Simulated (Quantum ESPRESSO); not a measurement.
σxx against uniaxial strain in rock-salt SrTe (space group 225): C11 (Quantum ESPRESSO, PBE)

```yaml
crystal:
  lattice:
    - [0.00000, 3.35941, 3.35941]
    - [3.30902, 0.00000, 3.35941]
    - [3.30902, 3.35941, 0.00000]
  atoms:
    - { symbol: Sr, position: [0.00000, 0.00000, 0.00000] }
    - { symbol: Te, position: [0.50000, 0.50000, 0.50000] }
```

Method: PBE, GBRV 1.5 ultrasoft (PBE) pseudopotentials (plane waves; Quantum ESPRESSO). Settings: ecutwfc = 52 Ry; ecutrho = 260 Ry; occupations = smearing; smearing = fermi-dirac; degauss = 0.000734986 Ry; potentials = {Sr: sr_pbe_v1.uspp.F.UPF, Te: te_pbe_v1.uspp.F.UPF}; K_POINTS = automatic 10 10 10 0 0 0; conv_thr = 1e-10 Ry; mixing_beta = 0.4. The cell above is the first row's. The rows stretch one cube axis (x) by the strain ε and hold the other two. Stress is positive in tension. In all rows fractional positions and the k mesh are held.

| ε (%) | σxx (GPa) |
|---|---|
| -1.5 | ? |
| -1.0 | -0.80 |
| -0.5 | -0.39 |
| 0.0 | 0.00 |
| 0.5 | 0.36 |
| 1.0 | 0.70 |
| 1.5 | 1.02 |
| 2.0 | 1.32 |

Problem. Using a parabola, estimate the missing σxx at ε = -1.5 from the other rows, showing the fit.

Solution. Least squares gives σxx = -0.004 + 0.7505·ε - 0.0448·ε². Residuals (row less fit): -0.001, 0.000, 0.004, 0.000, -0.002, -0.001, 0.002; standard error 0.003 (degrees of freedom: 4). The slope at ε = 0, 0.7505 GPa per cent, gives C11 ≈ 100 × 0.7505 = 75 GPa, for the static lattice. At the withheld row, σxx = -0.004 + 0.7505 × (-1.5) - 0.0448 × (-1.5)² = -1.231 GPa. The calculation gives -1.24 GPa, 0.009 GPa below the prediction (0.4 % of the range of σxx in the table). The row lies outside the fitted rows, so this is an extrapolation.

Carrying the step between the two nearest rows on in a straight line would have given -1.21, off by 0.03; series whose last step already gives the withheld value aren't shown. The reference cell has the volume at which an earlier scan in this program and functional put its minimum by a fit. The runs keep the symmetry of the cell, so they don't test it for distortions. The unstrained cell stands at a pressure of 0.00 GPa, and the constants belong to that pressure. By symmetry this strain leaves no force on the atoms; the largest in the rows is 0.000 eV/Å. Spin-orbit coupling is off. Cutoffs and mesh are single choices, not tested for convergence of this quantity. Series with a scatter that would blur these digits, or in which a gap closes, are not shown. Strain series were run only where this level's volume lies within 10 % of a first guess from the measured size.
